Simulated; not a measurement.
# Step by step: formation energy of TaAg (P4/mmm) from the elements

Consider the formation energy of TaAg (P4/mmm) from the elements. Reaction: Ta (bcc) + Ag (fcc) → TaAg (P4/mmm). Negative: the products are lower in energy. The value is per atom of the solid.

TaAg (P4/mmm), 2 atoms in the cell; this is a structure built by hand that this text hasn't matched to a measured one. Conventional cell: a = b = 2.8390 Å, c = 4.3798 Å, α = β = γ = 90.00°.

Method: PAW, neutral cells at 0 K with nuclei at rest, on structures from PBE. The program runs with its default PAW set. A dispersion term (D3(BJ), or D4 for r2SCAN) was computed beside these levels and is taken off wherever the name lacks it. Spin-orbit coupling is left out.

Total energies of the cells in eV, at zero smearing width. They compare only within one column; the weights balance every element.

```
cell           atoms  weight           PBE
-------------  -----  ------  ------------
TaAg (P4/mmm)      2      +1  -17522.06684
Ta (bcc)           1      −1   -9932.25093
Ag (fcc)           1      −1   -7590.55433
```

PBE: (-17522.06684) − (-9932.25093) − (-7590.55433) = 0.738 eV; dividing by 2 atoms gives 0.37 eV/atom.

What follows from the PBE value: A formula unit of TaAg has 2 atoms, so it forms with 0.3692 × 2 = 0.738 eV, or 71.2 kJ/mol at 96.485 kJ/mol per eV.
